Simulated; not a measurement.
Start from SrTe in the rock salt structure (space group Fm-3m, No. 225; a = 6.607 Å). Axes: x, y, z lie along the cube axes.

Modification: uniaxial stress, 3 GPa compression along z, with the cell and atoms free to relax against it.

Levels (PAW): PBEsol (420 eV, spin-orbit coupling left out); r2SCAN (500 eV, scalar-relativistic without spin-orbit coupling); HSE06 (420 eV, spin-orbit coupling left out).

One geometry, relaxed with PBEsol, under each level:

```tsv
level	band gap	lowest conduction level above the VBM at special points	electron mass	hole mass	pressure
PBEsol	1.46 eV	M 1.46 eV; X 1.47 eV; S 2.48 eV; S₀ 2.48 eV	1.2 mₑ along k, 0.24 mₑ across (at M)	0.14 mₑ along z, 0.82 mₑ across (at Γ)	1.00 GPa
r2SCAN	1.94 eV	M 1.94 eV; X 1.96 eV; S 3.00 eV; S₀ 3.00 eV	1.2 mₑ along k, 0.25 mₑ across (at M)	0.16 mₑ along z, 0.88 mₑ across (at Γ)	2.88 GPa
HSE06	[?]	[?]	–	–	–
```

Task: Give the withheld HSE06 results.

Result: 
- HSE06, band gap: 2.26 eV
- HSE06, lowest conduction level above the VBM at special points: M 2.26 eV; X 2.28 eV; S 3.35 eV; Γ 3.85 eV

Single points use the geometry relaxed with PBEsol. Their cutoffs differ, which shifts pressures a little. The hybrid gap comes from the SCF mesh plus the semilocal run's edge points and a few special points and is an upper bound. With Te present, leaving out spin-orbit coupling can change the band edges. Load acts through the strain it causes; cell and atoms are relaxed under it. Effective masses come from finite differences of ±0.01 Å⁻¹. Along k means along the line from Γ to the band edge. Stability under load was not tested beyond the relaxation. k-point labels follow each cell's own Brillouin zone.
